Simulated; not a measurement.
Input and output of a zone-centre phonon calculation for InSe (P6_3/mmc, 8 atoms in the cell).

Level of theory: PBE (plane waves, PAW).

```xyz
8
Lattice="4.0619 0.0000 0.0000 -2.0310 3.5177 0.0000 0.0000 0.0000 17.5156" Properties=species:S:1:pos:R:3 pbc="T T T"
In     0.0000     2.3452     5.7854
In     2.0310     1.1726    11.7302
In     2.0310     1.1726    14.5432
In     0.0000     2.3452     2.9724
Se     0.0000     2.3452    10.4624
Se     2.0310     1.1726     7.0532
Se     2.0310     1.1726     1.7046
Se     0.0000     2.3452    15.8110
```

Reference input (self-consistent single point, DFT, PBE, plane waves, default PAW files): basis.ecutwfc = 420 eV; kpoints.mp_grid.grid = 6 6 1; hamiltonian.xc = pbe; hamiltonian.pseudopotentials = {kind: paw} (the program's default PAW files); scf.occupations.method = fermi_dirac; scf.occupations.width = 0.01 eV. This run's input differs from it in these lines:

Input:
```diff
@@ -16,3 +16,3 @@
 basis:
-  ecutwfc: 420.0
+  ecutwfc: 295.0
 kpoints:
@@ -26,8 +26,7 @@
   occupations:
-    method: fermi_dirac
-    width: 0.01
-output:
-  forces: true
-  eigenvalues: true
-  stress: true
+    method: fixed
+phonons:
+  method: dfpt
+  dielectric: true
+  rigid_motions: translations
```

Log, with long lists cut:

```
SCF iter   1: F=—  HF=-44271.336069 eV  |F-HF|=—  |Δ(HF+E_count)|=         —  Δρ=3.14e-3  dr2=1.44e-2  ethr=1.77e-3  ⟨swp⟩=4.3  Hψ=2939  notcnv=0  defer=126
all-band conjugate gradients solve this SCF's bands
preconditioner: auto → Resta (q_TF=auto, 2.400 Å⁻¹)
SCF iter   2: F=—  HF=-44271.322860 eV  |F-HF|=—  |Δ(HF+E_count)|=   1.32e-2  Δρ=1.44e-3  dr2=2.18e-3  ethr=1.24e-5  ⟨swp⟩=2.0  Hψ=1833  notcnv=0  defer=130
   [... lines left out ...]
SCF iter   6: F=—  HF=-44271.323478 eV  |F-HF|=—  |Δ(HF+E_count)|=   4.65e-6  Δρ=1.34e-5  dr2=6.53e-7  ethr=3.57e-9  ⟨swp⟩=2.9  Hψ=1544  notcnv=0  defer=100
SCF iter   7: F=—  HF=-44271.323478 eV  |F-HF|=—  |Δ(HF+E_count)|=   9.36e-7  Δρ=2.39e-6  dr2=2.08e-8  ethr=5.63e-10  ⟨swp⟩=2.0  Hψ=1268  notcnv=0  defer=100
SCF iter   8: F=—  HF=-44271.323478 eV  |F-HF|=—  |Δ(HF+E_count)|=   3.10e-8  Δρ=6.44e-7  dr2=1.06e-9  ethr=1.79e-11  ⟨swp⟩=2.0  Hψ=1304  notcnv=0  defer=100
SCF iter   9: F=-44271.323478 eV  HF=-44271.323478 eV  |F-HF|=2.04e-10  |Δ(HF+E_count)|=   1.22e-9  Δρ=1.60e-7  dr2=8.44e-11  ethr=1.00e-12  ⟨swp⟩=10.6  Hψ=5351  notcnv=0
SCF 1 converged in 9 iterations: F = -44271.323478 eV  dr2 = 8.44e-11
DFPT response loops at q = (0, 0, 0) (fractional): preconditioner auto → Resta (q_TF=auto, 2.400 Å⁻¹)  ε∞=11.1 (no band partly filled) …
DFPT response loops at Γ: preconditioner auto → Resta (q_TF=auto, 2.400 Å⁻¹)  ε∞=11.1 (no band partly filled) …
── the response to a field inside a basis, on 14×14×4 k-points: an SCF that follows is theirs, and a resumed run solves both again ──
Crystal: 8 atoms, lattice volume = 250.278 Å³
   [... lines left out ...]
WARN: field response: inside a basis, on 14×14×4 points, no mesh in reach settles it …
Free energy (F): -44271.323478 eV
Fermi energy:    6.326939 eV
   [... lines left out ...]
         10.41      2             0.0000
         20.18      1             0.0000
         35.15      2             0.0000
   [... 12 lines left out ...]
  optical modes at Γ + LO–TO along q̂ = [0.0000, 0.0000, 1.0000]:
      ω (cm⁻¹)  modes    IR ((D/Å)²/amu)
         10.41      2             0.0000
         20.18      1             0.0000
         35.15      2             0.0000
   [... 11 lines left out ...]
```

The run's two SCFs took 16 iterations in all, 9 of them in the first.

Summary of the result:
- Free energy E − TS (on the zero of these files) = -44271.3235 eV
- Top of the valence band (on the code's own zero) = 6.33 eV
- Gap on the k-point mesh = 0.49 eV
- Zone-centre frequencies (cm⁻¹; negative means imaginary) = 0, 0, 0, 10, 10, 20, 35, 35, 36, 36, 102, 106, 166, 166, 166, 166, 170, 170, 170, 170, 185, 192, 219, 219
- ε∞ on 14×14×4 k-points, which the code warns do not settle it (xx, yy, zz) = 7.80, 7.80, 6.89
- Born charges on the same k-points, not settled either (mean of the diagonal, e) = In 1.95, In 1.95, In 1.95, In 1.95, Se -1.95, Se -1.95, Se -1.95, Se -1.95

The starting cell comes from a database of computed structures (which also holds hypothetical and non-ambient phases and stackings), without a prior relaxation at this level. Its lattice was rescaled by up to half a per cent. The cutoff lies below the one recommended for these files. The frequencies listed for the zone centre hold no LO-TO term.

Cost on one core of a shared machine: roughly 4 min.
